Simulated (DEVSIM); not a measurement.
System: Schottky contact on p-type In0.49Ga0.51P, at 300 K.

Layer 1 from the left is In0.49Ga0.51P, thickness (μm) 3.60, Na (cm⁻³) 3.6e15, τn (s) 1.9e-9, τp (s) 1.9e-9. Layer 2 from the left is In0.49Ga0.51P, thickness (μm) 28.0, Na (cm⁻³) 5.7e17, τn (s) 1.9e-9, τp (s) 1.9e-9.

Left contact: Schottky, work function 4.66 eV, emission velocity 6.3e6 cm/s. Right contact: ohmic. Voltage is applied to the left contact. Recombination: SRH at mid-gap. Mobility is constant in doping.

Constants are typed, rounded textbook-type inputs, not results; the design itself was drawn at random and stands for no fabricated device. Values at 300 K.

In0.49Ga0.51P: gap (eV) 1.89, affinity (eV) 4, permittivity 11.8, Nc (cm⁻³) 9e17, Nv (cm⁻³) 1.3e19, μn (cm²/Vs) 1500, μp (cm²/Vs) 80.

Simulated with DEVSIM: 1D drift-diffusion, Boltzmann statistics, complete ionisation; no tunnelling, impact ionisation, image-force lowering or self-heating. Metal contacts follow the ideal Schottky-Mott rule: no Fermi-level pinning, no interface dipoles.

Question: What does the simulation give for the dark forward voltage at 100 A/cm², the potential step across the device at zero bias?

Answer: dark forward voltage at 100 A/cm² 1.788 V; potential step across the device at zero bias 1.149 V.
